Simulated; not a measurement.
Start of a relaxation of a free linear chain of Sc atoms:

```
CELL_PARAMETERS angstrom
     11.00000     0.00000     0.00000
      0.00000    11.00000     0.00000
      0.00000     0.00000     5.60000
ATOMIC_POSITIONS crystal
  Sc 0.50000 0.50000 0.00000
  Sc 0.50000 0.50000 0.50000
```
Starting moments (μB, in the order of the record's atoms Sc Sc): 1.0 1.0.

Calculation: PBE (plane waves to 420 eV, PAW). Mesh 1×1×54. Collinear spin, started with parallel moments. Periodic along z alone, with about 11 Å of vacuum beside it. A hypothetical model. Fermi–Dirac width 0.02 eV. The period is free; the symmetry of the start keeps the chain straight and evenly spaced, so pairing and buckling aren't tested.

### Question
What does it relax into, and how much energy is released?

### Answer
The free energy falls by 0.044 eV a period.

```
CELL_PARAMETERS angstrom
     11.00000     0.00000     0.00000
      0.00000    11.00000     0.00000
      0.00000     0.00000     5.84979
ATOMIC_POSITIONS crystal
  Sc 0.50000 0.50000 0.00000
  Sc 0.50000 0.50000 0.50000
```
